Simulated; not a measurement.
Structure of liquid or glassy (it is in mid-quench) Si$_{24}$O$_{45}$F$_{6}$ (periodic cell): The frame is taken from the quench, at a set temperature of 2537 K (mean kinetic temperature of the ramp that ends there 2872 K), run with the CHGNet potential and a short-range wall. O and F atoms were pushed apart under 1.9 Å during the dynamics, to hinder bonds among them. The volume is set by the preparation, not predicted. It is a model cell: composition and starting density were chosen by hand, and all elements were melted together. The stretch lasted under a few ps.

```
CELL_PARAMETERS angstrom
     10.41579     0.00000     0.00000
      0.00000    10.41579     0.00000
      0.00000     0.00000    10.41579
ATOMIC_POSITIONS crystal
  Si 0.30995 0.15843 0.24492
  Si 0.11606 0.82157 0.58324
  Si 0.80226 0.46384 0.70538
  Si 0.80626 0.93292 0.07528
  Si 0.71240 0.29213 0.45703
  Si 0.17684 0.70406 0.82112
  Si 0.68508 0.73098 0.37832
  Si 0.44814 0.39805 0.34510
  Si 0.06219 0.32014 0.04587
  Si 0.62761 0.71484 0.07106
  Si 0.19605 0.23279 0.80945
  Si 0.06925 0.38656 0.58502
  Si 0.24765 0.60537 0.52555
  Si 0.05858 0.10098 0.63425
  Si 0.81759 0.98973 0.78438
  Si 0.00388 0.08877 0.22976
  Si 0.31551 0.34972 0.01633
  Si 0.43037 0.84974 0.28935
  Si 0.50187 0.66860 0.52924
  Si 0.53905 0.05512 0.73121
  Si 0.57552 0.41573 0.05143
  Si 0.43661 0.78501 0.84886
  Si 0.76481 0.03136 0.33819
  Si 0.90103 0.72659 0.71805
  O  0.61528 0.27647 0.05037
  O  0.71656 0.37031 0.60713
  O  0.77628 0.60964 0.76080
  O  0.53459 0.80132 0.18905
  O  0.34315 0.27231 0.35594
  O  0.50950 0.75617 0.40995
  O  0.57903 0.75433 0.93116
  O  0.14388 0.35390 0.71486
  O  0.00626 0.71401 0.60955
  O  0.23802 0.76520 0.47462
  O  0.67741 0.14541 0.39644
  O  0.18938 0.43678 0.05193
  O  0.67707 0.55665 0.07097
  O  0.30536 0.71852 0.89465
  O  0.13212 0.83657 0.74328
  O  0.93811 0.08208 0.74131
  O  0.98818 0.24693 0.16658
  O  0.25233 0.63328 0.68737
  O  0.91342 0.06266 0.36853
  O  0.73203 0.03506 0.16335
  O  0.34280 0.24328 0.88540
  O  0.94034 0.48874 0.62881
  O  0.64597 0.62266 0.53341
  O  0.12350 0.49912 0.47746
  O  0.39513 0.56738 0.49894
  O  0.43959 0.94255 0.82050
  O  0.08378 0.22157 0.92524
  O  0.04735 0.22691 0.53164
  O  0.57673 0.37204 0.43830
  O  0.43412 0.44711 0.97499
  O  0.70247 0.62443 0.27437
  O  0.49177 0.74082 0.67444
  O  0.83478 0.84826 0.71423
  O  0.38287 0.00670 0.25670
  O  0.83273 0.96775 0.93740
  O  0.68057 0.02844 0.76966
  O  0.76234 0.79983 0.06092
  O  0.18976 0.08059 0.71735
  O  0.98081 0.98062 0.12651
  O  0.37129 0.23401 0.10972
  O  0.05522 0.96763 0.52776
  O  0.73096 0.89050 0.37800
  O  0.03403 0.66346 0.85740
  O  0.45255 0.47108 0.21630
  O  0.16246 0.11993 0.27231
  F  0.97355 0.44295 0.99510
  F  0.51452 0.20338 0.77289
  F  0.46843 0.06509 0.58094
  F  0.30049 0.76706 0.26428
  F  0.84851 0.35345 0.82813
  F  0.82829 0.35613 0.39697
```

These are PBE, scalar-relativistic without spin-orbit coupling (plane waves to 420 eV, PAW) values and carry that method's errors. Sampling: the zone centre alone; Fermi-Dirac width 0.1 eV; no spin polarisation.

What static pressure (without the ions' kinetic part) does the frame have on this sampling and cutoff?

-3.42 GPa

Give the DFT forces beside those of the CHGNet potential, and the mean absolute difference of the components.


```tsv
atom	Fx	Fy	Fz	Fx CHGNet	Fy CHGNet	Fz CHGNet
Si1	1.45	-0.41	-0.37	1.19	-0.90	-0.37
Si2	0.58	2.98	0.02	0.25	2.72	0.11
Si3	2.46	-3.25	0.78	1.77	-2.80	0.42
Si4	4.58	6.17	3.62	4.48	6.02	3.31
Si5	-3.84	1.79	2.79	-4.39	1.20	3.42
Si6	-3.18	-0.13	-5.07	-2.98	-0.04	-5.25
Si7	-0.55	-1.24	0.97	-1.09	-1.10	1.41
Si8	1.35	-3.20	1.07	0.99	-3.11	2.19
Si9	-3.22	3.50	-0.51	-2.67	2.96	-0.58
Si10	1.74	-1.74	2.73	1.41	-0.97	2.85
Si11	1.47	-1.92	0.36	1.50	-1.92	0.18
Si12	-3.08	1.10	-0.83	-3.11	1.23	-0.90
Si13	-3.78	1.19	2.77	-3.54	1.24	2.54
Si14	-1.14	-2.76	-2.25	-1.27	-2.88	-2.03
Si15	6.71	-1.17	2.15	6.90	-1.44	1.76
Si16	2.04	3.08	0.92	2.18	2.80	1.22
Si17	3.95	-0.60	-1.48	4.00	-0.79	-1.61
Si18	-2.47	0.89	-2.31	-2.16	1.39	-1.65
Si19	1.82	0.91	8.92	1.55	1.28	8.45
Si20	-6.44	0.44	0.27	-6.14	-0.46	0.02
Si21	-0.56	4.14	0.42	-1.57	4.76	0.79
Si22	4.78	0.88	-3.79	5.22	0.89	-4.13
Si23	-0.12	1.31	-4.18	0.03	1.23	-3.90
Si24	3.36	-11.16	4.07	3.67	-10.77	3.81
O25	1.26	-0.82	0.41	1.70	-1.04	0.38
O26	0.75	-1.36	0.36	1.34	-1.46	0.84
O27	1.93	1.02	-1.05	2.13	0.93	-0.86
O28	1.39	-0.59	-2.67	1.98	-1.14	-3.06
O29	1.23	0.98	0.22	1.61	1.08	0.12
O30	-0.42	5.34	-4.03	-0.34	4.98	-3.98
O31	-4.36	0.30	-2.12	-4.69	0.07	-2.27
O32	1.89	-0.75	1.65	2.01	-0.92	1.77
O33	-0.86	-0.53	-3.65	-1.08	-0.65	-3.64
O34	-2.91	-1.30	2.92	-2.90	-1.06	3.03
O35	0.36	1.55	1.78	0.38	1.74	1.51
O36	-0.07	-3.51	0.36	0.04	-3.95	0.51
O37	-3.51	-0.98	-1.88	-3.35	-1.20	-1.93
O38	2.68	0.79	3.03	2.60	0.72	3.11
O39	2.12	1.85	-0.92	2.63	2.22	-0.90
O40	-0.57	0.04	-1.55	-0.68	0.05	-1.36
O41	0.67	-0.91	-0.39	0.66	-0.57	-0.45
O42	-1.34	-1.59	-1.27	-1.24	-1.70	-1.22
O43	1.02	1.01	-2.72	0.96	1.15	-3.01
O44	0.12	0.05	3.76	0.29	-0.05	3.77
O45	-5.77	1.68	-0.99	-6.44	1.78	-1.13
O46	1.31	-3.07	-0.56	1.17	-3.25	-0.40
O47	2.65	1.47	-2.75	2.78	1.64	-2.97
O48	3.29	0.05	1.33	3.45	0.05	1.24
O49	-1.66	-3.98	-1.99	-1.49	-4.02	-2.08
O50	1.30	1.15	-0.96	1.45	1.35	-1.00
O51	1.20	0.09	-0.17	1.30	0.34	-0.01
O52	-0.12	1.62	1.46	-0.01	1.87	1.59
O53	-2.53	-0.13	-2.48	-3.12	-0.37	-3.23
O54	0.95	0.53	0.69	1.06	0.85	0.67
O55	0.86	1.97	1.10	0.89	1.69	0.84
O56	-1.49	0.01	1.08	-1.72	0.06	1.52
O57	-3.87	7.59	0.19	-3.93	7.58	0.30
O58	1.08	-0.92	1.23	1.07	-0.63	1.33
O59	0.92	2.21	-5.36	0.93	2.44	-5.42
O60	-3.68	1.37	-1.95	-4.04	1.46	-1.81
O61	-2.26	-7.10	1.53	-2.26	-7.49	1.98
O62	0.05	4.48	1.48	0.11	4.47	1.39
O63	-1.90	-1.61	-0.19	-1.98	-1.53	-0.10
O64	-2.53	-1.67	3.19	-2.69	-1.37	3.47
O65	1.58	-0.96	2.50	1.63	-1.01	2.49
O66	-1.21	-4.12	1.48	-1.30	-4.11	1.44
O67	-1.79	-0.10	-0.17	-2.31	-0.38	-0.11
O68	0.43	0.49	-0.20	0.97	0.47	-1.06
O69	-1.36	-0.81	-0.59	-1.32	-0.64	-0.83
F70	0.36	-1.91	1.38	-0.12	-1.70	1.11
F71	1.29	-2.00	-1.12	1.47	-1.52	-1.18
F72	1.98	-0.86	2.47	1.91	-0.70	2.48
F73	1.19	0.66	-0.44	0.98	0.36	-0.41
F74	-1.84	2.10	-2.67	-1.58	1.89	-2.38
F75	2.28	0.42	-1.81	2.84	0.72	-2.17
```
(forces in eV/Å)
Mean absolute difference 0.230 eV/Å against an r.m.s. DFT component of 2.49 eV/Å.
